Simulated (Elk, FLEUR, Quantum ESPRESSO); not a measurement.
**Code comparison for TbCo3B2 (P6/mmm, 6 atoms in the cell)**

Self-consistent single point.

```yaml
crystal:
  lattice:
    - [4.95026, 0.00000, 0.00000]
    - [-2.47513, 4.28705, 0.00000]
    - [0.00000, 0.00000, 2.87829]
  atoms:
    - { symbol: Tb, position: [0.00000, 0.00000, 0.00000], spin: 6.0 }
    - { symbol: Co, position: [0.50000, 0.00000, 0.50000], spin: 3.0 }
    - { symbol: Co, position: [0.50000, 0.50000, 0.50000], spin: 3.0 }
    - { symbol: Co, position: [0.00000, 0.50000, 0.50000], spin: 3.0 }
    - { symbol: B, position: [0.33333, 0.66667, 0.00000] }
    - { symbol: B, position: [0.66667, 0.33333, 0.00000] }
```
(The spins are starting values, not results.)

All programs got the same cell, k-point mesh and kind of occupations, and a parallel start of the Tb and Co moments, though not of the same size in each (in Quantum ESPRESSO's words: occupations = smearing; smearing = fermi-dirac; degauss = 0.0073499 Ry; nspin = 2; K_POINTS = automatic 6 6 9 0 0 0); potentials, basis and cutoffs are each program's usual ones.

```json
[
 {"code": "Quantum ESPRESSO", "model": "PBEsol, SSSP 1.1.2 efficiency (PBE) pseudopotentials", "size of the net moment (μB/atom)": "1.05", "cutoff": "50 Ry"},
 {"code": "FLEUR", "model": "PBEsol, all-electron FLAPW (FLEUR), scalar-relativistic valence", "size of the net moment (μB/atom)": "1.04", "cutoff": "Kmax 4.6 1/bohr"},
 {"code": "Elk", "model": "PBEsol, all-electron FP-LAPW, Elk's shipped species files, APW+lo basis with extra local orbitals", "size of the net moment (μB/atom)": "1.04", "cutoff": "rgkmax 7.5"}
]
```

The spread over the programs that give each value: size of the net moment within 0.01 μB/atom.

The starting cell comes from a database of computed structures (which also holds hypothetical and non-ambient phases and stackings), without a prior relaxation at this level. Its lattice was rescaled by a random factor within 2.5 % of one. On Quantum ESPRESSO's run: Spin-orbit coupling is off. The moments of Tb and Co were started parallel; an antiparallel (ferrimagnetic) order was not tried and may lie lower. With U or open f shells several self-consistent states can exist. The f electrons are in the valence without U or exact exchange, which can misplace them near the Fermi level. Spin-orbit terms, which matter for f shells, are left out. In the base run, with a pressure of about 5 GPa the cell is away from its equilibrium volume at this level.

Problem. Why do the programs differ, and what cannot be compared?

Solution. Differences of this kind can come from the potentials, where these differ, and from what each basis and cutoff leave unconverged. The valence holds different numbers of electrons (Quantum ESPRESSO 76, FLEUR 70). The zero of total energies and Fermi levels follows the potentials and each program's conventions, so they are not compared here. FLEUR and Elk treat all electrons, but the usual bases taken here (sphere radii, linearisation, local orbitals, empty states) were not tested for convergence, so the values are no reference for the others. Site moments depend on each program's spheres or projections; the total moment of the cell does not.

Left out of this page: unnamed code (with a known weakness of the program).
